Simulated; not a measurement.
Cell of PbI2 on PbI2 on PbI2 on PbI2 (PbI2 octahedral (1T); facing atoms over hollows or bridges), atoms relaxed in a fixed cell:

```yaml
crystal:
  lattice:
    - [4.55003, 0.00000, 0.00000]
    - [-2.27502, 3.94044, 0.00000]
    - [0.00000, 0.00000, 42.26000]
  atoms:
    - { symbol: I, position: [0.66667, 0.33333, 0.20666] }
    - { symbol: Pb, position: [0.00000, 0.00000, 0.25171] }
    - { symbol: I, position: [0.33333, 0.66667, 0.29661] }
    - { symbol: I, position: [0.66667, 0.33333, 0.37230] }
    - { symbol: Pb, position: [0.00000, 0.00000, 0.41714] }
    - { symbol: I, position: [0.33333, 0.66667, 0.46196] }
    - { symbol: I, position: [0.66667, 0.33333, 0.53804] }
    - { symbol: Pb, position: [0.00000, 0.00000, 0.58286] }
    - { symbol: I, position: [0.33333, 0.66667, 0.62770] }
    - { symbol: I, position: [0.66667, 0.33333, 0.70339] }
    - { symbol: Pb, position: [0.00000, 0.00000, 0.74829] }
    - { symbol: I, position: [0.33333, 0.66667, 0.79334] }
```

The numbers are results of PBE+D3(BJ) (plane waves to 420 eV, PAW), not measurements. Scalar-relativistic, without spin–orbit coupling. Its k-point mesh 9×9×1, Fermi–Dirac width 0.01 eV. A dipole correction is on.

Question: Give the plane-averaged electrostatic potential energy of an electron along the normal (the smooth PAW potential), about its mean over the cell, from 5 Å under the lowest atom to 5 Å over the highest.

Answer: 
```
z (Å) | V (eV)
    3.815 | ############################## 3.87
    4.109 | ############################## 3.87
    4.402 | ############################## 3.87
    4.696 | ############################## 3.87
    4.989 | ############################## 3.87
    5.282 | ############################## 3.86
    5.576 | ############################## 3.86
    5.869 | ############################## 3.86
    6.163 | ############################## 3.84
    6.456 | ############################## 3.81
    6.750 | ############################## 3.74
    7.043 | ############################# 3.57
    7.337 | ############################ 3.15
    7.630 | ######################### 2.13
    7.924 | ################### 0.03
    8.217 | ############### -1.47
    8.511 | ############### -1.55
    8.804 | ############### -1.63
    9.098 | ############# -2.46
    9.391 | ############ -2.79
    9.685 | ############ -2.63
    9.978 | ####### -4.55
   10.272 | ## -6.41
   10.565 |  -7.00
   10.858 |  -6.84
   11.152 | #### -5.67
   11.445 | ########## -3.41
   11.739 | ############ -2.66
   12.032 | ############ -2.81
   12.326 | ############## -2.03
   12.473 | ############### -1.67
   12.766 | ############### -1.61
   13.060 | ############### -1.52
   13.353 | ################### 0.01
   13.646 | ######################### 2.05
   13.940 | ########################### 2.91
   14.233 | ############################ 3.01
   14.527 | ########################## 2.45
   14.820 | ##################### 0.74
   15.114 | ################ -1.20
   15.407 | ############### -1.68
   15.701 | ############### -1.56
   15.994 | ############# -2.20
   16.288 | ########### -2.87
   16.581 | ############ -2.63
   16.875 | ######### -3.82
   17.168 | ### -5.99
   17.462 |  -6.92
   17.755 |  -6.97
   18.049 | ## -6.19
   18.342 | ######## -4.15
   18.635 | ############ -2.64
   18.929 | ########### -2.89
   19.222 | ############# -2.33
   19.516 | ############### -1.59
   19.809 | ############### -1.66
   20.103 | ################ -1.35
   20.396 | ##################### 0.44
   20.690 | ########################## 2.30
   20.983 | ############################ 2.99
   21.277 | ############################ 2.99
   21.570 | ########################## 2.30
   21.864 | ##################### 0.44
   22.157 | ################ -1.35
   22.451 | ############### -1.66
   22.744 | ############### -1.59
   23.038 | ############# -2.33
   23.331 | ########### -2.89
   23.625 | ############ -2.64
   23.918 | ######## -4.15
   24.211 | ## -6.19
   24.505 |  -6.97
   24.798 |  -6.92
   25.092 | ### -5.99
   25.385 | ######### -3.82
   25.679 | ############ -2.63
   25.972 | ########### -2.87
   26.266 | ############# -2.20
   26.559 | ############### -1.56
   26.853 | ############### -1.68
   27.146 | ################ -1.20
   27.440 | ##################### 0.74
   27.733 | ########################## 2.45
   28.027 | ############################ 3.01
   28.320 | ########################### 2.91
   28.614 | ######################### 2.05
   28.907 | ################### 0.01
   29.200 | ############### -1.52
   29.494 | ############### -1.61
   29.787 | ############### -1.67
   29.934 | ############## -2.03
   30.228 | ############ -2.81
   30.521 | ############ -2.66
   30.815 | ########## -3.41
   31.108 | #### -5.67
   31.402 |  -6.84
   31.695 |  -7.00
   31.988 | ## -6.41
   32.282 | ####### -4.55
   32.575 | ############ -2.63
   32.869 | ############ -2.79
   33.162 | ############# -2.46
   33.456 | ############### -1.63
   33.749 | ############### -1.55
   34.043 | ############### -1.47
   34.336 | ################### 0.03
   34.630 | ######################### 2.13
   34.923 | ############################ 3.15
   35.217 | ############################# 3.57
   35.510 | ############################## 3.74
   35.804 | ############################## 3.81
   36.097 | ############################## 3.84
   36.391 | ############################## 3.86
   36.684 | ############################## 3.86
   36.977 | ############################## 3.86
   37.271 | ############################## 3.87
   37.564 | ############################## 3.87
   37.858 | ############################## 3.87
   38.151 | ############################## 3.87
   38.445 | ############################## 3.87
```
